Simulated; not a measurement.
## Response to strain in BeTe

The reference is BeTe in the zinc blende structure (space group F-43m, No. 216; a = 5.664 Å). Axes: x, y, z lie along the cube axes.

Strains are applied to the cell and any free atomic positions relax; under biaxial strain the out-of-plane vector relaxes too.

Computed with PBE, spin-orbit coupling left out.

| biaxial strain, plane normal [001], relaxed out of plane (%) | band gap (eV) |
|---|---|
| -3 | 1.71 |
| -2.5 | 1.77 |
| -2 | 1.82 |
| -1.5 | ? |
| -1 | 1.93 |
| -0.5 | 1.98 |
| 0 | 2.03 |

Q: Fit E_g = E₀ + Dε (ε in %) to the rows shown and predict the withheld row.

A: Least squares on the printed values gives E₀ = 2.03 eV, D = 106 meV per % of strain (largest residual 0.00 eV); this predicts 1.87 eV, and the run gives 1.87 eV, in agreement.

With Te present, leaving out spin-orbit coupling can change the band edges. Whether these cells are dynamically stable was not tested.
